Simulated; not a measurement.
A working input for FeO (Cc, 8 atoms in the cell) (DFT, LDA (PW92), plane waves, PAW files made with PBE):

Input:
```yaml
# FeO
crystal:
  lattice:
    - [1.714305, -2.952130, 0.000000]
    - [1.714305, 2.952130, 0.000000]
    - [-0.055165, 0.000000, 10.535726]
  atoms:
    - { symbol: Fe, position: [0.673160, 0.336860, 0.974260], spin: 4.0 }
    - { symbol: Fe, position: [0.336860, 0.673160, 0.474260], spin: 4.0 }
    - { symbol: Fe, position: [0.979400, 0.990840, 0.226670], spin: 4.0 }
    - { symbol: Fe, position: [0.990840, 0.979400, 0.726670], spin: 4.0 }
    - { symbol: O, position: [0.664050, 0.333550, 0.774810] }
    - { symbol: O, position: [0.333550, 0.664050, 0.274810] }
    - { symbol: O, position: [0.015100, 0.006840, 0.524260] }
    - { symbol: O, position: [0.006840, 0.015100, 0.024260] }
kpoints:
  mp_grid: { grid: [6, 6, 2] }
hamiltonian:
  xc: lda
  pseudopotentials: { paw: { folder: ./paw }, kind: paw }
magnetization:
  spin_polarized: true
scf:
  occupations: { method: gaussian, width: 0.1 }
output:
  forces: true
  eigenvalues: true
  stress: true
```

The run converged in 15 iterations: free energy E − TS (on the zero of these files) -19895.3934 eV; Fermi level (on the code's own zero) 9.36 eV; pressure -20.63 GPa; largest force (vector length) 0.281 eV/Å; size of the cell's spin moment 16.03 μB. Each of these slips is then made, one at a time:

(1)
Cartesian positions (in Å) typed under `position`, where they are read as fractional

(2)
```diff
-# FeO
+# Fe5O4
+    - { symbol: Fe, position: [0.981147, 1.005181, 0.224890], spin: 4.0 }
```

### Question
What happens in each case?

### Answer

(1) Cartesian positions read as fractional. The run converged in 24 iterations without an error; against the sound input the free energy goes up by 6.14 eV/atom, the pressure goes from -20.63 to 144.0 GPa, the largest force goes from 0.281 to 98.83 eV/Å and the size of the net moment goes from 2.00 to 0.30 μB/atom.

(2) One Fe atom entered twice, the second time at a slightly shifted position, so that two ions nearly coincide; the size of the force and pressure hangs on that small distance. The run converged in 27 iterations without an error; against the sound input the pressure goes from -20.63 to 36900 GPa, the largest force goes from 0.281 to 1474000 eV/Å and the size of the net moment goes from 2.00 to 1.34 μB/atom.

The starting cell is a wurtzite-like stacking with tetrahedrally coordinated Fe, not the rocksalt phase of real FeO. It comes from a database of computed structures, without a prior relaxation at this level. The base run is ferromagnetic, as typed; antiferromagnetic orders, such as that of rocksalt FeO, were not searched systematically. In the base run, with a pressure of about -21 GPa the cell is away from its equilibrium volume at this level. The program's pressure includes its estimate of the finite-basis (Pulay) stress.

Left out of this page: 3 runs of the series outside the window shown, repeating another row's setting, or not comparable; 1 run of the series stopped by limits of time or memory.
